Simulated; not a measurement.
Start of a relaxation of (CdS)6/(CdSe)6 zinc blende (001) superlattice on CdSe (CdS and CdSe held in this type, which need not be the stable form):

```yaml
crystal:
  lattice:
    - [4.38166, 0.00000, 0.00000]
    - [0.00000, 4.38166, 0.00000]
    - [0.00000, 0.00000, 35.79525]
  atoms:
    - { symbol: Cd, position: [0.00000, 0.00000, 0.00000] }
    - { symbol: S, position: [0.50000, 0.00000, 0.04007] }
    - { symbol: Cd, position: [0.50000, 0.50000, 0.08014] }
    - { symbol: S, position: [0.00000, 0.50000, 0.12020] }
    - { symbol: Cd, position: [0.00000, 0.00000, 0.16027] }
    - { symbol: S, position: [0.50000, 0.00000, 0.20034] }
    - { symbol: Cd, position: [0.50000, 0.50000, 0.24041] }
    - { symbol: S, position: [0.00000, 0.50000, 0.28047] }
    - { symbol: Cd, position: [0.00000, 0.00000, 0.32054] }
    - { symbol: S, position: [0.50000, 0.00000, 0.36061] }
    - { symbol: Cd, position: [0.50000, 0.50000, 0.40068] }
    - { symbol: S, position: [0.00000, 0.50000, 0.44074] }
    - { symbol: Cd, position: [0.00000, 0.00000, 0.48081] }
    - { symbol: Se, position: [0.50000, 0.00000, 0.52408] }
    - { symbol: Cd, position: [0.50000, 0.50000, 0.56734] }
    - { symbol: Se, position: [0.00000, 0.50000, 0.61061] }
    - { symbol: Cd, position: [0.00000, 0.00000, 0.65388] }
    - { symbol: Se, position: [0.50000, 0.00000, 0.69714] }
    - { symbol: Cd, position: [0.50000, 0.50000, 0.74041] }
    - { symbol: Se, position: [0.00000, 0.50000, 0.78367] }
    - { symbol: Cd, position: [0.00000, 0.00000, 0.82694] }
    - { symbol: Se, position: [0.50000, 0.00000, 0.87020] }
    - { symbol: Cd, position: [0.50000, 0.50000, 0.91347] }
    - { symbol: Se, position: [0.00000, 0.50000, 0.95673] }
```

Method: PBE (plane waves to 420 eV, PAW). Scalar-relativistic, without spin–orbit coupling. Its k-point mesh 6×6×1, Fermi–Dirac width 0.01 eV.

Held fixed: cell quantities a, b, angles; free forces relaxed under 0.02 eV/Å.

Problem. What does it relax into, and how much energy is released?

Solution. The energy falls by 0.063 eV, and the end has space group P-4m2, which the start had and the run cannot lower.

```yaml
crystal:
  lattice:
    - [4.38166, 0.00000, 0.00000]
    - [0.00000, 4.38166, 0.00000]
    - [0.00000, 0.00000, 35.15449]
  atoms:
    - { symbol: Cd, position: [0.00000, 0.00000, 0.00432] }
    - { symbol: S, position: [0.50000, 0.00000, 0.04388] }
    - { symbol: Cd, position: [0.50000, 0.50000, 0.08328] }
    - { symbol: S, position: [0.00000, 0.50000, 0.12259] }
    - { symbol: Cd, position: [0.00000, 0.00000, 0.16187] }
    - { symbol: S, position: [0.50000, 0.00000, 0.20115] }
    - { symbol: Cd, position: [0.50000, 0.50000, 0.24041] }
    - { symbol: S, position: [0.00000, 0.50000, 0.27967] }
    - { symbol: Cd, position: [0.00000, 0.00000, 0.31894] }
    - { symbol: S, position: [0.50000, 0.00000, 0.35822] }
    - { symbol: Cd, position: [0.50000, 0.50000, 0.39753] }
    - { symbol: S, position: [0.00000, 0.50000, 0.43694] }
    - { symbol: Cd, position: [0.00000, 0.00000, 0.47649] }
    - { symbol: Se, position: [0.50000, 0.00000, 0.52034] }
    - { symbol: Cd, position: [0.50000, 0.50000, 0.56416] }
    - { symbol: Se, position: [0.00000, 0.50000, 0.60812] }
    - { symbol: Cd, position: [0.00000, 0.00000, 0.65217] }
    - { symbol: Se, position: [0.50000, 0.00000, 0.69627] }
    - { symbol: Cd, position: [0.50000, 0.50000, 0.74041] }
    - { symbol: Se, position: [0.00000, 0.50000, 0.78454] }
    - { symbol: Cd, position: [0.00000, 0.00000, 0.82864] }
    - { symbol: Se, position: [0.50000, 0.00000, 0.87270] }
    - { symbol: Cd, position: [0.50000, 0.50000, 0.91666] }
    - { symbol: Se, position: [0.00000, 0.50000, 0.96048] }
```
